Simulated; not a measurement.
# AlN under load (space group I-4m2): band-edge transport data

Consider the following.

```yaml
crystal:
  lattice:
    - [0.00000, 2.42258, 1.60730]
    - [2.42258, 0.00000, 1.60730]
    - [2.42258, 2.42258, 0.00000]
  atoms:
    - { symbol: Al, position: [0.00000, 0.00000, 0.00000] }
    - { symbol: N, position: [0.25000, 0.25000, 0.25000] }
```

These are PBE with spin-orbit coupling, rigid bands (plane waves, PAW) values and carry that method's errors. Condition of this run: uniaxial stress along [001] of 22.5 GPa (compression positive) (the target of the relaxation). Cell: cell and atoms relaxed with PBEsol, then loaded as said.

```
Property                                                                                                                                                          Result
---------------------------------------------------------------------------------------------------------------------------------------  -------------------------------
band gap                                                                                                                                                         3.32 eV
electron conductivity mass (300 K, dilute)                                                                                               0.67 (x), 0.67 (y), 0.46 (z) mₑ
hole conductivity mass (300 K, dilute)                                                                                                   1.87 (x), 1.87 (y), 0.31 (z) mₑ
effective density of states N_c (300 K)                                                                                                                      1.3e19 cm⁻³
effective density of states N_v (300 K)                                                                                                                      2.4e19 cm⁻³
density-of-states mass, electrons                                                                                                                                0.65 mₑ
density-of-states mass, holes                                                                                                                                    0.97 mₑ
Seebeck coefficient, n-type 1e19 cm⁻³, 300 K                                                                                                                   -270 μV/K
best n-type power factor at 300 K for τ = 10 fs (best axis; densities from 1e16 to 1e21 cm⁻³ tried, whether or not they can be reached)      6.8 μW/(cm·K²) at 1e20 cm⁻³
Seebeck coefficient, p-type 1e19 cm⁻³, 300 K                                                                                                                    294 μV/K
best p-type power factor at 300 K for τ = 10 fs (best axis; densities from 1e16 to 1e21 cm⁻³ tried, whether or not they can be reached)     10.8 μW/(cm·K²) at 1e20 cm⁻³
```

Rigid bands; masses and Seebeck coefficients take one relaxation time τ for all states and one kind of carrier; polarons and phonon drag are left out. Geometry: cell and atoms relaxed with PBEsol.
